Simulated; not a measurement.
PtTe2: strain along the normal

PtTe2 (1T layered, P-3m1, 23.013 Å³/atom and stress up to 0.01 GPa in the relaxed cell, c along z) under an equal strain ε in the (0001) plane with the normal axis free, as in a coherent film. PBEsol-D3(BJ) in a plane-wave DFT program (PAW, default set), 420 eV, 17×17×12 Γ-centred mesh, Fermi-Dirac smearing 0.10 eV; ions are relaxed, or left where forces stay under 0.02 eV/Å, within the symmetry of each cell. Against the start cell, which lies near the measured one, the relaxed cell differs by -6.0 % in volume and -5.0 % in c; the values below rest on it.

Here s stands for strain and y for normal strain.

```csv
strain (%),normal strain (%)
-3.00,?
-1.50,1.86
-1.00,1.24
-0.50,0.61
0.00,0.00
0.50,-0.60
1.00,-1.20
1.50,-1.79
```

Question: Fit y against s with a straight line, and predict the withheld value at s = -3.00.

Answer: Means: s 0, y 0.017. About the means, the sum of products is -8.5200 and the sum of squares of s is 7.0000; the slope is their ratio. Least squares gives y = 0.017 - 1.2171·s. Residuals (row less fit): 0.017, 0.006, -0.016, -0.017, -0.008, 0.000, 0.019; standard error 0.016 (degrees of freedom: 5). The slope, about -1.2, is the elastic response of the normal axis, −2C13/C33. At the withheld row, y = 0.017 - 1.2171 × (-3.0) = 3.668%. The calculation gives 3.82%, 0.152% above the prediction (2.7 % of the range of y with the withheld row included). The row lies outside the fitted rows, so this is an extrapolation. From the scatter of the fitted rows alone, a prediction at this place has a standard error of 0.025%, so the miss is 6.1 times that.

A polynomial of degree 2 through the 12 other runs of the series gives 3.80 there, so most of the miss is curvature that the fit leaves out. In a metal these values are sensitive to mesh and smearing; energies are taken to zero smearing, stresses follow the free energy. The runs aren't spin-polarised. Spin-orbit coupling is left out, which can shift these values for the heavy elements here. Rows are the converged runs of the series near zero and its far end; series whose fitted rows scatter by over a few per cent of the range, as at a crossing or softening among them, aren't shown in this form, nor equations of state whose B0' disagrees with the runs' pressures. Most that stay on the fit to the last digits aren't either.
